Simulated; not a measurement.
PBE against PBEsol: ST12-type P4_32_12 Si, tensor shear ε_xz = −0.75 %

The reference is Si (space group P4_32_12, No. 96; a = 5.6803 Å, c = 6.8268 Å; the ST12 structure, known from metastable germanium and reported for silicon too). Axes: x, y, z lie along a, b, c of the conventional cell.

(Cell as relaxed with PBE.)

Levels (PAW): PBE (420 eV, spin-orbit coupling left out); PBEsol (420 eV, spin-orbit coupling left out).

Each level relaxes its own structure.

```tsv
base	PBE	PBEsol
volume per atom	18.36 Å³	17.79 Å³
lattice parameter a	5.680 Å	5.636 Å
```

One thing is altered: a pure shear with ε_xz = ε_zx = -0.0075, atoms relaxed at fixed cell.

| quantity | PBE | PBEsol |
|---|---|---|
| stress (xx, yy, zz, yz, xz, xy; compression positive) | (0.01, 0.01, 0.00, 0.00, 0.92, 0.00) GPa | ___ |
| shortest interatomic distance | 2.371 Å | ___ |
| energy relative to the base (free energy F) | +0.8 meV/atom | ___ |
| largest internal atomic displacement | 0.019 Å | ___ |

Question: Given the PBE results, estimate those of PBEsol.

Answer: 
- stress (xx, yy, zz, yz, xz, xy; compression positive), PBEsol: (0.02, 0.00, 0.00, 0.00, 0.95, 0.00) GPa
- shortest interatomic distance, PBEsol: 2.357 Å
- energy relative to the base (free energy F), PBEsol: +0.8 meV/atom
- largest internal atomic displacement, PBEsol: 0.020 Å

PBE's shortest interatomic distance lies 0.014 Å above PBEsol's (0.6 %); the two agree on the energy relative to the base. Neither level is exact; PBEsol is the comparison here, not a measurement.

The cells carry an imposed strain or load. Whether these cells are dynamically stable was not tested.
